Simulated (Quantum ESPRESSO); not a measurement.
Input and output of a self-consistent single point for LiF (Fm-3m, 2 atoms in the cell) (Quantum ESPRESSO)

Method of the run: PBE, SSSP 1.1.2 efficiency (PBE) pseudopotentials (plane waves; Quantum ESPRESSO).

Input:

```fortran
&control
   calculation = 'scf'
   prefix = 'scf'
   outdir = './tmp'
   pseudo_dir = './'
   tprnfor = .true.
   tstress = .true.
/
&system
   ibrav = 2
   celldm(1) = 7.6231929813
   nat = 2
   ntyp = 2
   ecutwfc = 40
   ecutrho = 320
   occupations = 'fixed'
   nbnd = 9
/
&electrons
   conv_thr = 1e-10
   mixing_beta = 0.7
/
ATOMIC_SPECIES
Li     6.9400  li_pbe_v1.4.uspp.F.UPF
F     18.9984  f_pbe_v1.4.uspp.F.UPF
ATOMIC_POSITIONS crystal
Li    0.0000000000    0.0000000000    0.0000000000
F     0.5000000000    0.5000000000    0.5000000000
K_POINTS automatic
11 11 11  0 0 0
```

Output (repeated stretches shortened):

```
     G-vector sticks info
     --------------------
     sticks:   dense  smooth     PW     G-vecs:    dense   smooth      PW
     Sum         649     313    109                10777     3767     749

     bravais-lattice index     =            2
     lattice parameter (alat)  =       7.6232  a.u.
     unit-cell volume          =     110.7518 (a.u.)^3
     number of atoms/cell      =            2
     number of atomic types    =            2
     number of electrons       =        10.00
     number of Kohn-Sham states=            9
     kinetic-energy cutoff     =      40.0000  Ry
     charge density cutoff     =     320.0000  Ry
     scf convergence threshold =      1.0E-10
     mixing beta               =       0.7000
     number of iterations used =            8  plain     mixing
     Exchange-correlation=  SLA  PW   PBX  PBC
                           (   1   4   3   4   0   0   0)

     crystal axes: (cart. coord. in units of alat)
               a(1) = (  -0.500000   0.000000   0.500000 )
               a(2) = (   0.000000   0.500000   0.500000 )
               a(3) = (  -0.500000   0.500000   0.000000 )

     reciprocal axes: (cart. coord. in units 2 pi/alat)
               b(1) = ( -1.000000 -1.000000  1.000000 )
               b(2) = (  1.000000  1.000000  1.000000 )
               b(3) = ( -1.000000  1.000000 -1.000000 )

     ./li_pbe_v1.4.uspp.F.UPF
     Pseudo is Ultrasoft, Zval =  3.0
     Using radial grid of  751 points,  5 beta functions with:
     Q(r) pseudized with 10 coefficients,  rinner =    1.150   1.150   1.150

     ./f_pbe_v1.4.uspp.F.UPF
     Pseudo is Ultrasoft, Zval =  7.0
     Using radial grid of  799 points,  4 beta functions with:
     Q(r) pseudized with  8 coefficients,  rinner =    0.950   0.950   0.950

     atomic species   valence    mass     pseudopotential
     Li                3.00     6.94000     Li( 1.00)
     F                 7.00    18.99840     F ( 1.00)

     48 Sym. Ops., with inversion, found

   Cartesian axes

     site n.     atom                  positions (alat units)
         1        Li     tau(   1) = (   0.0000000   0.0000000   0.0000000  )
         2        F      tau(   2) = (  -0.5000000   0.5000000   0.5000000  )

     number of k points=    56
                       cart. coord. in units 2pi/alat
        k(    1) = (   0.0000000   0.0000000   0.0000000), wk =   0.0015026
        k(    2) = (  -0.0909091   0.0909091  -0.0909091), wk =   0.0120210
        k(    3) = (  -0.1818182   0.1818182  -0.1818182), wk =   0.0120210
   [... 53 lines left out ...]

     Dense  grid:    10777 G-vectors     FFT dimensions: (  32,  32,  32)

     Smooth grid:     3767 G-vectors     FFT dimensions: (  24,  24,  24)

     Initial potential from superposition of free atoms

     starting charge       9.5493, renormalised to      10.0000

     Self-consistent Calculation

     iteration #  1     ecut=    40.00 Ry     beta= 0.70
     Davidson diagonalization with overlap
     ethr =  1.00E-02,  avg # of iterations =  3.5

     Threshold (ethr) on eigenvalues was too large:
     Diagonalizing with lowered threshold

     Davidson diagonalization with overlap
     ethr =  2.97E-04,  avg # of iterations =  1.7

     total energy              =     -63.35959313 Ry
     estimated scf accuracy    <       0.03122166 Ry

     iteration #  2     ecut=    40.00 Ry     beta= 0.70
     Davidson diagonalization with overlap
     ethr =  3.12E-04,  avg # of iterations =  2.0

     total energy              =     -63.36206112 Ry
     estimated scf accuracy    <       0.00853922 Ry

     iteration #  3     ecut=    40.00 Ry     beta= 0.70
     Davidson diagonalization with overlap
     ethr =  8.54E-05,  avg # of iterations =  2.1

     total energy              =     -63.36446538 Ry
     estimated scf accuracy    <       0.00138828 Ry

   [... 3 blocks of this kind left out ...]

     iteration #  7     ecut=    40.00 Ry     beta= 0.70
     Davidson diagonalization with overlap
     ethr =  3.72E-10,  avg # of iterations =  2.4

     total energy              =     -63.36471746 Ry
     estimated scf accuracy    <          4.5E-09 Ry

     iteration #  8     ecut=    40.00 Ry     beta= 0.70
     Davidson diagonalization with overlap
     ethr =  4.50E-11,  avg # of iterations =  2.0

     End of self-consistent calculation

          k = 0.0000 0.0000 0.0000 (   459 PWs)   bands (ev):

   -40.0503 -19.1242   0.8333   0.8333   0.8333   9.8584  24.7221  24.7222
    24.7223

          k =-0.0909 0.0909-0.0909 (   495 PWs)   bands (ev):

   -40.0457 -19.0926   0.5929   0.8136   0.8136  10.1045  22.3411  23.6275
    23.6275

   [... 54 blocks of this kind left out ...]

     highest occupied, lowest unoccupied level (ev):     0.8333    9.8584

!    total energy              =     -63.36471746 Ry
     estimated scf accuracy    <          2.7E-11 Ry

     The total energy is the sum of the following terms:
     one-electron contribution =     -27.07804246 Ry
     hartree contribution      =      17.53451222 Ry
     xc contribution           =     -12.93401799 Ry
     ewald contribution        =     -40.88716923 Ry

     convergence has been achieved in   8 iterations

     Forces acting on atoms (cartesian axes, Ry/au):

     atom    1 type  1   force =     0.00000000    0.00000000    0.00000000
     atom    2 type  2   force =     0.00000000    0.00000000   -0.00000000

     Total force =     0.000000     Total SCF correction =     0.000000

          total   stress  (Ry/bohr**3)                   (kbar)     P=       12.39
   0.00008422  -0.00000000  -0.00000000           12.39       -0.00       -0.00
  -0.00000000   0.00008422  -0.00000000           -0.00       12.39       -0.00
  -0.00000000   0.00000000   0.00008422           -0.00        0.00       12.39

   JOB DONE.
```

The run converged in 8 iterations.

The starting cell comes from a database of computed structures (which also holds hypothetical and non-ambient phases and stackings), without a prior relaxation at this level. Its lattice was rescaled by a random factor within 2.5 % of one.
